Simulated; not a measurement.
Start of a relaxation of Zn(Se,O) alloy cell Zn8O3Se5 (zinc blende start), prepared with a machine-learned potential:

```
CELL_PARAMETERS angstrom
      0.14233     5.36355     5.36527
      5.36463     0.14213     5.36543
      5.36598     5.36506     0.14075
ATOMIC_POSITIONS crystal
  Zn 0.01315 0.01971 0.01972
  Zn 0.96792 0.03226 0.46820
  Zn 0.96792 0.46832 0.03293
  Zn 0.00542 0.50498 0.50573
  Zn 0.48564 0.98763 0.98557
  Zn 0.51968 0.01964 0.51325
  Zn 0.52015 0.51371 0.02002
  Zn 0.53200 0.46834 0.46850
  O  0.13370 0.12185 0.12184
  Se 0.12375 0.11086 0.62393
  Se 0.12420 0.62372 0.11172
  Se 0.13182 0.63209 0.63302
  Se 0.61665 0.11764 0.11719
  O  0.62114 0.12127 0.63495
  O  0.62173 0.63410 0.12239
  Se 0.61128 0.62357 0.62419
```

Level of theory: PBE (plane waves to 420 eV, PAW). Scalar-relativistic, without spin–orbit coupling. Its k-point mesh 4×4×4, Fermi–Dirac width 0.01 eV.

Held fixed: nothing of the cell; free forces relaxed under 0.03 eV/Å.

Task: What does it relax into, and how much energy is released?

Result: The energy falls by 0.834 eV, and the end has space group Cm.

```
CELL_PARAMETERS angstrom
     -0.06032     5.38941     5.23617
      5.38995    -0.21416     5.38988
      5.23594     5.38924    -0.06018
ATOMIC_POSITIONS crystal
  Zn 0.01493 0.00837 0.00890
  Zn 0.96974 0.02872 0.47006
  Zn 0.97775 0.46654 0.03154
  Zn 0.00057 0.51149 0.50104
  Zn 0.43395 0.10490 0.93445
  Zn 0.50852 0.00841 0.51537
  Zn 0.53323 0.48338 0.03366
  Zn 0.53111 0.46647 0.47824
  O  0.11785 0.13489 0.11296
  Se 0.11703 0.13772 0.61740
  Se 0.13985 0.62660 0.11744
  Se 0.13021 0.63994 0.63064
  Se 0.62170 0.10464 0.12212
  O  0.61249 0.13493 0.61833
  O  0.67025 0.51609 0.17070
  Se 0.61699 0.62663 0.64027
```
